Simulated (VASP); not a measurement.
## KCl: stress against strain

KCl (rock salt, Fm-3m, 32.522 Å³/atom and stress up to 0.02 GPa in the relaxed cell, cube axes along x, y and z) under an equal strain ε along x and y, with z held. PBE in VASP (plane waves, PAW), 480 eV, 8×8×8 Γ-centred mesh, Gaussian smearing 0.05 eV; ions are relaxed, or left where forces stay under 0.02 eV/Å, within the symmetry of each cell. Stress is positive for a compressed cell.

Here s stands for strain and y for stress xx.

| strain (%) | stress xx (GPa) |
|---|---|
| -3.00 | ? |
| -1.50 | 0.70 |
| -1.00 | 0.44 |
| -0.50 | 0.21 |
| 0.00 | -0.02 |
| 0.50 | -0.23 |
| 1.00 | -0.42 |
| 1.50 | -0.59 |

The 7 complete rows are fitted with a straight line, y against s. Means: s 0, y 0.013. About the means, the sum of products is -3.0150 and the sum of squares of s is 7.0000; the slope is their ratio. Least squares gives y = 0.013 - 0.4307·s. Residuals (row less fit): 0.041, -0.004, -0.018, -0.033, -0.028, -0.002, 0.043; standard error 0.034 (degrees of freedom: 5). The slope gives the elastic constants C11 + C12 = 43 ± 1 GPa (± standard error of the fit, which holds the terms cut off).

Question: What does the fit predict for y at s = -3.00, and how far is the calculated value from it?

Answer: y = 0.013 - 0.4307 × (-3.0) = 1.305 GPa. The calculation gives 1.60 GPa, 0.295 GPa above the prediction (13.5 % of the range of y in the table). The row lies outside the fitted rows, so this is an extrapolation. From the scatter of the fitted rows alone, a prediction at this place has a standard error of 0.053 GPa, so the miss is 5.6 times that.

A polynomial of degree 2 through the 12 other runs of the series gives 1.57 there, so most of the miss is curvature that the fit leaves out. Rows are the converged runs of the series near zero and its far end, less any whose ions stayed unrelaxed beside relaxed ones; series whose fitted rows scatter by over a few per cent of the range, as at a crossing or softening among them, aren't shown in this form. Most that stay on the fit to the last digits aren't either.
